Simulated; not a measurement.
## tetragonal BaTiO3 (0 0 1) on zinc-blende GaAs (0 0 1) (film strained to the substrate, faces as cut)

A periodic stack without vacuum, tetragonal BaTiO3 (0 0 1) on zinc-blende GaAs (0 0 1) (film strained to the substrate, faces as cut): substrate slab As5Ga6, film Ba3Ti3O9, surface cells [[1, 0], [1, 1]] and [[0, 1], [-1, 0]], film strained by +1.9 and +1.9 %, faces Ga/Ga and OTi/BaO as cut (like faces can put a slab off its formula).

The start was prepared with a machine-learned potential, and the result is one local minimum, with the in-plane cell held and forces under 0.04 eV/Å; the film can end far from its bulk form.

Levels used, each named beside its values: PBE (plane waves to 420 eV, PAW); HSE06 (plane waves to 420 eV, PAW). Geometries and values that name no level are of the first. No spin–orbit coupling; PBE gaps are too small against experiment. Here the PBE line-up puts the film's conduction edge below the substrate's valence edge, so electrons can pass into the film; the offsets of both levels rest on this PBE potential and may carry that charge transfer. Its k-point mesh 6×6×1, Fermi–Dirac width 0.05 eV. HSE06 ran on meshes of its own (6×6×6, 4×4×4); its edges and gaps are taken over the mesh and over extra points off it, mostly where PBE has its edges.

- interface area: 16.5 Å²
- period: 29.24 Å
- gaps between the outermost planes at the two interfaces: 1.79 and 3.18 Å
- Ba–Ga contacts across the interfaces within 1.22 times the sum of covalent radii: 3, mean 3.89 Å
- Ga–Ti contacts across the interfaces within 1.22 times the sum of covalent radii: 2, mean 3.13 Å
- As–Ti contacts across the interfaces within 1.22 times the sum of covalent radii: 1, mean 3.00 Å
- Ga–O contacts across the interfaces within 1.22 times the sum of covalent radii: 1, mean 2.06 Å
- two interfaces: unlike, so that offsets are their mean
- valence offset, film less substrate (PBE, at the middle of a substrate layer that carries a field): -1.96 eV
- conduction offset (PBE, at the middle of a substrate layer that carries a field): -0.33 eV
- valence offset, film less substrate (HSE06 edges on the PBE line-up, at the middle of a substrate layer that carries a field): -2.57 eV
- conduction offset (HSE06 edges on the PBE line-up, at the middle of a substrate layer that carries a field): -0.37 eV
- spin-polarised check at this geometry: falls back to no moment
- slope of the mean potential energy in the substrate: -3.6 MV/cm × e

```
CELL_PARAMETERS angstrom
      4.06256     0.00057     0.04318
      0.00039     4.06182    -0.09044
     -0.01934     0.00569    29.25317
ATOMIC_POSITIONS crystal
  As 0.98940 0.52020 0.09920
  As 0.97321 0.55104 0.29780
  As 0.47982 0.03662 0.19953
  As 0.94919 0.58152 0.49727
  As 0.46942 0.06627 0.39609
  Ga 0.98330 0.03028 0.14990
  Ga 0.49440 0.73811 0.05578
  Ga 0.97272 0.05896 0.34654
  Ga 0.47683 0.54379 0.24829
  Ga 0.23588 0.08687 0.53231
  Ga 0.44731 0.57424 0.44497
  Ba 0.41542 0.10203 0.66702
  Ti 0.90195 0.59202 0.59980
  O  0.93470 0.60923 0.66241
  O  0.97941 0.09954 0.59347
  O  0.46440 0.59749 0.59517
  Ba 0.39981 0.11412 0.80719
  Ti 0.89377 0.59313 0.73928
  O  0.91638 0.62861 0.80201
  O  0.92572 0.13221 0.73391
  O  0.43567 0.62317 0.73411
  Ba 0.37909 0.12715 0.94690
  Ti 0.88054 0.61169 0.87973
  O  0.90538 0.64545 0.94117
  O  0.90749 0.14428 0.87502
  O  0.41544 0.63865 0.87501
```
